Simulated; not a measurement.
**IrGe under a change: biaxial strain −2.56 %, plane normal [001], relaxed out of plane**

Take IrGe (space group Pnma, No. 62; a = 5.550 Å, b = 3.557 Å, c = 6.250 Å) as the base. Axes: x, y, z lie along a, b, c of the conventional cell.

One thing is altered: compressive biaxial strain of 2.56 % in the plane normal to [001], as in epitaxy on a mismatched substrate; the out-of-plane cell vector and the atoms relax.

Level of theory: Kohn–Sham DFT with the PBEsol functional, run with PAW and 420 eV plane waves, spin-orbit coupling left out. Settings: 13×9×8 k-points, 0.05 eV Fermi–Dirac smearing, for the changed cell.

| quantity | base | changed | shift |
|---|---|---|---|
| volume per atom | 15.42 Å³ | 15.09 Å³ | -0.33 Å³ |
| space group | Pnma (No. 62) | Pnma (No. 62) | – |
| shortest interatomic distance | 2.481 Å | 2.471 Å | -0.010 Å |
| pressure (mean of the normal stresses, compression positive) | 0.0 GPa | 5.4 GPa | +5.4 GPa |
| band gap | zero | zero | – |
| out-of-plane strain (rough) | – | +3.06 % | – |
| mean in-plane stress (compression positive) (rough) | – | +8.2 GPa | – |

Final structure (turned so that z lies along the plane normal):

```
CELL_PARAMETERS angstrom
      3.46629     0.00000     0.00000
      0.00000     5.40798     0.00000
      0.00000     0.00000     6.44161
ATOMIC_POSITIONS crystal
  Ge 0.75000 0.19163 0.57238
  Ge 0.25000 0.80837 0.42762
  Ge 0.25000 0.30837 0.07238
  Ge 0.75000 0.69163 0.92762
  Ir 0.75000 0.00406 0.20751
  Ir 0.25000 0.99594 0.79249
  Ir 0.25000 0.49594 0.70751
  Ir 0.75000 0.50406 0.29249
```

Without a gap, meshes like the base's 9×13×8 leave anisotropic stresses uncertain by several tenths of a GPa, and small strain energies with them. No phonon test of stability was made. The final runs are not spin-polarised.
